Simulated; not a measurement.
Ru (model structure, started from the fcc type, Fm-3m, No. 225, 1 atom in the cell): lattice parameter a by level of theory

No measured value is used here.

```tsv
level (code)	value (Å)
LDA	3.746
PBE	3.811
PBE-D3(BJ)	3.780
r²SCAN+rVV10	3.775
```

Cutoffs differ between the levels. The program's density-functional and Hartree–Fock values are scalar-relativistic unless marked +SOC, with PAW data made under PBE.

A model structure was made by putting elements into a prototype or built by hand; it is no filed structure, need not be a known phase, and can be a saddle point held by its symmetry.

The program is a code for electronic structure.
